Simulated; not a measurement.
**As: stacking variants**

The parent structure is As in the A7 type structure (space group R-3m, No. 166; a = 3.783 Å, c = 10.109 Å (hexagonal axes)).

Each stacking is fully relaxed; shifts [u, v] are in units of the layer's in-plane vectors (at 120° in hexagonal layers), while a₁, a₂ are such vectors taken at 60°.

Levels (PAW): PBE-D3(BJ) (420 eV, spin-orbit coupling left out); r2SCAN+rVV10 (500 eV, no spin-orbit coupling).

The base cell above is that of PBE-D3(BJ); each level relaxes its own structures.

```tsv
case	gap between layers, PBE-D3(BJ)	gap between layers, r2SCAN+rVV10
one layer a cell, next layer shifted by [0, 0], start P-3m1	2.78 Å	3.15 Å
one layer a cell, next layer shifted by (a₁+a₂)/3, start R-3m	3.75 Å	4.03 Å
one layer a cell, next layer shifted by 2(a₁+a₂)/3, start R-3m	2.08 Å	2.30 Å
two layers a cell, second shifted by (a₁+a₂)/3, start P-3m1	3.46 Å	4.00 Å
two layers a cell, second turned by 180° and shifted by [0, 0], start P6_3mc	2.61 Å	2.95 Å
two layers a cell, second turned by 180° and shifted by 2(a₁+a₂)/3, start P6_3/mmc	3.81 Å	4.07 Å
```

PBE-D3(BJ) lies below r2SCAN+rVV10 in every row, by 0.22 Å to 0.54 Å. They put the cases in the same order. In the two-layer cell whose second layer is shifted by (a₁+a₂)/3 without a turn, the next layer shifts back, which is the other stacking for these buckled layers. Its two gaps therefore differ, and the table lists the wider one.

Each relaxation kept the symmetry of its starting cell; stability was not tested.
